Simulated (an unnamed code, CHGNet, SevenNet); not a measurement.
C axis length of LiNbO3 (R-3c, No. 167, 10 atoms in the cell; start mp-552588; high-temperature phase) at several levels of theory

No measured value is used here.

| level (code) | value (Å) |
|---|---|
| CHGNet 0.3.0 | 13.981 |
| CHGNet-r²SCAN | 13.818 |
| SevenNet-l3i5 | 13.902 |
| LDA (unnamed code) | [?] |
| PBEsol (unnamed code) | 13.648 |
| r²SCAN (unnamed code) | 13.688 |
| r²SCAN-D4 (unnamed code) | [?] |
| r²SCAN+rVV10 (unnamed code) | 13.651 |

Task: Some entries are withheld; supply them.

Result: 
- LDA (unnamed code), value (Å): 13.557
- r²SCAN-D4 (unnamed code), value (Å): 13.666

CHGNet 0.3.0, CHGNet-r²SCAN, SevenNet-l3i5, LDA, PBEsol, r²SCAN, r²SCAN-D4, r²SCAN+rVV10: the relaxation could not lower the start's symmetry, so the cell can be a saddle point above a distorted one. The unnamed code's density-functional and Hartree–Fock values are scalar-relativistic unless marked +SOC, with PAW data made under PBE.

Machine-learned potentials (CHGNet 0.3.0, CHGNet-r²SCAN, SevenNet-l3i5) are trained on DFT data: a solid inside that data is no test of them.

A start named mp-… is a Materials Project structure, which need not be a measured phase.
